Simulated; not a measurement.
# C on the 1x1 (0001) surface of hcp Co, ferromagnetic, one in a 2x1 cell, started at the site 'hollow Co-Co-Co over Co at depth 2.0 Å'

Method: PBE (plane waves to 420 eV, PAW).

Slab: 9 atoms, 6.0 Å thick at the start under the adsorbate (thin: gaps and levels are the slab's own); k 7x14x1, smearing 0.1 eV, dipole-corrected; 4 atoms held, the rest relaxed; held to the start's symmetry, so lower structures may exist; spin-polarised, no spin-orbit, no U, no dispersion correction. At the end it is bonded to 3 Co. In PBE it is, or lies within 0.03 eV of, the lowest of the starts that converged.

```
Property                                                                                                                   Value
--------------------------------------------------------------------------------------  ----------------------------------------
adsorption energy against an atom of graphite                                                                            1.49 eV
work function of the top face                                                                                            5.82 eV
change of the work function                                                                                              0.84 eV
change of the step from the bottom to the top vacuum level, against the clean slab                                       0.86 eV
energy released by relaxation                                                                                            1.17 eV
height of the binding atom over the mean of the host atoms within 0.3 Å of the top one                                   1.009 Å
magnetic moment of the cell                                                                                             11.29 μB
nearest host atoms of the binding atom                                                  Co at 1.75 Å, two Co at 1.79 Å (periodic images of each other), Co at 3.05 Å
largest move of a host atom                                                                                               0.11 Å
cost                                                                                                very roughly 19 core-minutes
```

A negative adsorption energy means that the adsorbate is more stable on the surface than in its reference.
